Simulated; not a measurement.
Run on Cr (Im-3m, 2 atoms in the cell): relaxation of cell and atoms.

Method of the run: PBEsol, PAW files made with PBE (plane waves).

```xyz
2
Lattice="2.9754 0.0000 0.0000 0.0000 2.9754 0.0000 0.0000 0.0000 2.9754" Properties=species:S:1:pos:R:3 pbc="T T T"
Cr     0.0000     0.0000     0.0000
Cr     1.4877     1.4877     1.4877
```
Moments meant for the start (each program seeds them in its own way; μB, in the order of the atoms Cr Cr): 3.0 3.0.

Reference input (self-consistent single point, DFT, PBE, plane waves, PAW files): kpoints.mp_grid.grid = 8 8 8; hamiltonian.xc = pbe; hamiltonian.pseudopotentials = {kind: paw} (the program's default PAW files); magnetization.spin_polarized = true; scf.occupations.method = fermi_dirac; scf.occupations.width = 0.1 eV. This run's input differs from it in these lines:

Input:
```diff
@@ -12,3 +12,3 @@
 hamiltonian:
-  xc: pbe
+  xc: pbesol
   pseudopotentials: { paw: { folder: ./paw }, kind: paw }
@@ -18,2 +18,4 @@
   occupations: { method: fermi_dirac, width: 0.1 }
+relax:
+  cell: {}
 output:
```

Output, abridged:

```
   [... SCF lines of the steps left out ...]
relax step   1: F+E_penalty+E_count = -6697.94208720 eV  Δ(F+E_penalty+E_count) = +0.000e0 eV  max|allowed force component| = 2.777e-30 eV/Å  Δτ_max = 0.0000 Å  P = -32.765 GPa  Ω = 26.342 Å³  (12 SCF iters, dr2 threshold 1.00e-7 eV, accepted)
relax step   2: F+E_penalty+E_count = -6698.41493283 eV  Δ(F+E_penalty+E_count) = -4.728e-1 eV  max|allowed force component| = 7.067e-31 eV/Å  Δτ_max = 0.0000 Å  P = -4.314 GPa  Ω = 22.674 Å³  energy of the carried Pulay correction = +1.121e-3 eV  [...]
relax step   3: F+E_penalty+E_count = -6698.41942709 eV  Δ(F+E_penalty+E_count) = -4.494e-3 eV  max|allowed force component| = 2.268e-30 eV/Å  Δτ_max = 0.0000 Å  P = +1.451 GPa  Ω = 22.206 Å³  energy of the carried Pulay correction = +1.276e-3 eV  [...]
relax step   4: F+E_penalty+E_count = -6698.41989744 eV  Δ(F+E_penalty+E_count) = -4.703e-4 eV  max|allowed force component| = 3.205e-30 eV/Å  Δτ_max = 0.0000 Å  P = -0.038 GPa  Ω = 22.322 Å³  energy of the carried Pulay correction = +1.238e-3 eV  [...]
relax step   5: F+E_penalty+E_count = -6698.41785539 eV  Δ(F+E_penalty+E_count) = +2.042e-3 eV  max|allowed force component| = 2.777e-30 eV/Å  Δτ_max = 0.0000 Å  P = +0.040 GPa  Ω = 22.322 Å³  stress off target by 4.00e-2 GPa  SCF on the basis [...]
basis re-selected at this cell: Δ(F+E_penalty+E_count) = +2.042e-3 eV, ΔP = +0.078 GPa vs the last step
the relaxation is at rest under the 96 symmetry operations that the run kept from its start: a minimum is not shown …
the relaxation's final electronic state is not compared with the one that a single-point calculation of its input finds at the relaxed geometry …
Magnetization: -0.0000 μB (14.0000 up, 14.0000 down)
   [... lines left out ...]
Absolute magnetization: 0.0000 μB (∫|ρ↑−ρ↓|, with the PAW one-centre terms)
Free energy (F): -6698.417855 eV
Fermi energy:    20.063046 eV
   [... lines left out ...]
to start a new deck from the relaxed geometry:
  cell:  # Å, volume = 22.3221 Å³
    - [2.8156470933232254, -2.7805613572090718e-33, -2.2388935603501617e-33]
    - [-3.165747346086519e-33, 2.8156470933232254, -2.246918268451775e-34]
    - [-2.2388935603501617e-33, -2.246918268451775e-34, 2.8156470933232254]
  atoms:
    - { symbol: Cr, position: [0.0, 0.0, 0.0] }
    - { symbol: Cr, position: [0.5, 0.5, 0.5] }
```

The run converged.  The full log also holds: “iter 8 did not close the SCF: its close was put off for a magnetic moment that had not settled (scf_convergence_deferred on its scf_iter line)”.

Summary of the result:
* **Free energy E − TS (on the zero of these files)**: -6698.4179 eV
* **Fermi level (on the code's own zero)**: 20.06 eV
* **Pressure**: 0.04 GPa
* **Size of the cell's spin moment**: 0.00 μB
* **Final cell**: a = b = c = 2.816 Å, α = β = γ = 90.00°
* **Final volume per atom**: 11.16 Å³
* **Relaxation steps**: 5

The starting cell comes from a database of computed structures (which also holds hypothetical and non-ambient phases and stackings), without a prior relaxation at this level. Its lattice was rescaled by a random factor within 2.5 % of one. The starting moments vanished: the run ended non-magnetic, which need not be the lowest state. The program warned that a starting moment was not kept. The relaxation keeps the symmetry of its start, so its end need not be a minimum. The program's pressure includes its estimate of the finite-basis (Pulay) stress.
